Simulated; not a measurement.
# Point defects in TiB2

The parent structure is a 12-atom supercell of TiB2 (space group P6/mmm, No. 191; a = 3.017 Å, c = 3.185 Å) at its relaxed geometry.

One neutral defect a cell, atoms relaxed at fixed cell.

Level of theory: PBEsol, no spin-orbit coupling, earlier PAW set.

```json
[
 {"variant": "perfect supercell", "largest displacement of a host atom from its site in the perfect cell": "–", "pressure": "0.0 GPa"},
 {"variant": "C on a B site, symmetric start", "largest displacement of a host atom from its site in the perfect cell": "0.03 Å", "pressure": "-5.7 GPa"},
 {"variant": "Ga on a B site", "largest displacement of a host atom from its site in the perfect cell": "[?]", "pressure": "[?]"},
 {"variant": "C on a B site, slightly shaken start", "largest displacement of a host atom from its site in the perfect cell": "0.03 Å", "pressure": "-5.7 GPa"},
 {"variant": "Co on a B site", "largest displacement of a host atom from its site in the perfect cell": "0.11 Å", "pressure": "23.7 GPa"}
]
```

Q: Some entries are withheld; estimate them.

A: 
- Ga on a B site, largest displacement of a host atom from its site in the perfect cell: 0.15 Å
- Ga on a B site, pressure: 29.7 GPa

In so small a cell the defect repeats every few ångströms: this is an ordered compound, not a dilute defect. C on a B site relaxed to the same structure from a symmetric and from a slightly shaken start; Ga and Co started slightly shaken. Starting moments died away, wholly or in part, for Co on a B site; another magnetic solution may exist. Spin-polarised in the final run: Co on a B site; the other runs are not.
